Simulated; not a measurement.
Base system: BAs in the zinc blende structure (space group F-43m, No. 216; a = 4.768 Å).

One thing is altered: a hydrostatic pressure of 9 GPa.

Levels (PAW): PBEsol (420 eV, no SOC); r2SCAN (500 eV, no SOC); HSE06 (420 eV, scalar-relativistic without spin-orbit coupling).

One geometry, relaxed with PBEsol, under each level:

Notes on the quantities. hole mass: degenerate bands, along [100].

```tsv
level	band gap	lowest conduction level above the VBM at special points	electron mass	hole mass	pressure
PBEsol	1.03 eV	X 1.26 eV; K 1.91 eV; U 1.91 eV; L 3.02 eV	1.1 mₑ along k, 0.21 mₑ across (off the special points)	0.22, 0.22, 0.25 mₑ (at Γ)	89.8 kbar
r2SCAN	?	?	?	?	?
HSE06	1.77 eV	X 1.98 eV; K 2.72 eV; U 2.72 eV; Γ 4.20 eV	–	–	–
```

Task: Give the withheld r2SCAN results.

Result: 
- r2SCAN, band gap: 1.31 eV
- r2SCAN, lowest conduction level above the VBM at special points: X 1.53 eV; K 2.25 eV; U 2.25 eV; L 3.36 eV
- r2SCAN, electron mass: 1.1 mₑ along k, 0.20 mₑ across (off the special points)
- r2SCAN, hole mass: 0.21, 0.21, 0.24 mₑ (at Γ)
- r2SCAN, pressure: 108.1 kbar

Single points use the geometry relaxed with PBEsol. Their cutoffs differ, which shifts pressures a little. HSE06 was sampled on its mesh, a few special points and the semilocal edge points, so its gap is an upper bound. Load acts through the strain it causes; cell and atoms are relaxed under it. Effective masses come from finite differences of ±0.01 Å⁻¹. Along k means along the line from Γ to the band edge. No phonon test of stability was made. Competing high-pressure phases were not computed.
